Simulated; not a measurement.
# Step by step: formation energy of K3Ag (Fm-3m) from the elements

We look at the formation energy of K3Ag (Fm-3m) from the elements. Reaction: Ag (fcc) + 3 K (bcc) → K3Ag (Fm-3m). The sign is products less reactants. The value is per atom of the solid.

K3Ag (Fm-3m), 4 atoms in the cell, strained: lattice held at the given values; this is a structure built by hand that this text hasn't matched to a measured one. Conventional cell: a = 9.2832 Å, b = 9.2832 Å, c = 9.2832 Å, α = 90.00°, β = 90.00°, γ = 90.00°.

Setting: static, neutral cells (PAW) whose structures rest at the PBE level. The program runs with its default PAW set. Other levels take these structures. The lattices are those relaxed with PBE or held as stated, so at other levels the solids can be strained, which adds to the spread. A dispersion term (D3(BJ), or D4 for r2SCAN) was computed beside these levels and is taken off wherever the name lacks it.

Total energies of the cells in eV, at zero smearing width. They compare only within one column; the weights balance every element.

```csv
cell,atoms,weight,r2SCAN,LDA
K3Ag (Fm-3m),4,+1,-12230.67057,-11945.98215
Ag (fcc),1,−1,-7603.94022,-7458.08230
K (bcc),1,−3,-1542.47772,-1496.23525
```

r2SCAN: (-12230.67057) − (-7603.94022) − 3 × (-1542.47772) = 0.703 eV; dividing by 4 atoms gives 0.18 eV/atom.

LDA: (-11945.98215) − (-7458.08230) − 3 × (-1496.23525) = 0.806 eV; dividing by 4 atoms gives 0.20 eV/atom.

What follows from the r2SCAN value: A formula unit of K3Ag has 4 atoms, so it forms with 0.1757 × 4 = 0.703 eV, or 67.8 kJ/mol at 96.485 kJ/mol per eV.
